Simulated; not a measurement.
zinc blende BAs, (111) cell, on its own PBE lattice.

```xyz
6
Lattice="3.4008 0.0000 0.0000 -1.7004 2.9452 0.0000 0.0000 0.0000 8.3301" Properties=species:S:1:pos:R:3 pbc="T T T"
B      0.0000     0.0000     0.0000
As     0.0000     0.0000     2.0825
B      0.0000     1.9635     2.7767
As     0.0000     1.9635     4.8592
B      1.7004     0.9817     5.5534
As     1.7004     0.9817     7.6359
```

Levels used, each named beside its values: PBE (plane waves to 420 eV, PAW); PBE with spin-orbit coupling (plane waves to 420 eV, PAW); HSE06 (plane waves to 420 eV, PAW). Geometries and values that name no level are of the first. Values not marked SOC have no spin–orbit coupling; PBE gaps are too small against experiment. Its k-point mesh 12×12×4, Fermi–Dirac width 0.01 eV. HSE06 ran on meshes of its own (9×9×3); its edges and gaps are taken over the mesh and over extra points off it, mostly where PBE has its edges.

All levels ran on one geometry.

| level | mesh | gap (eV) | valence edge over the mean potential (eV) | conduction edge (eV) |
|---|---|---|---|---|
| PBE | 12×12×4 | 1.20 | 4.09 | 5.29 |
| HSE06 | 9×9×3 | ? | ? | ? |
| PBE+SOC | 12×12×4 | 1.14 | 4.15 | 5.29 |

Problem. Fill in the missing entries.

Solution. 
- HSE06, gap (eV): 1.84
- HSE06, valence edge over the mean potential (eV): 3.70
- HSE06, conduction edge (eV): 5.54
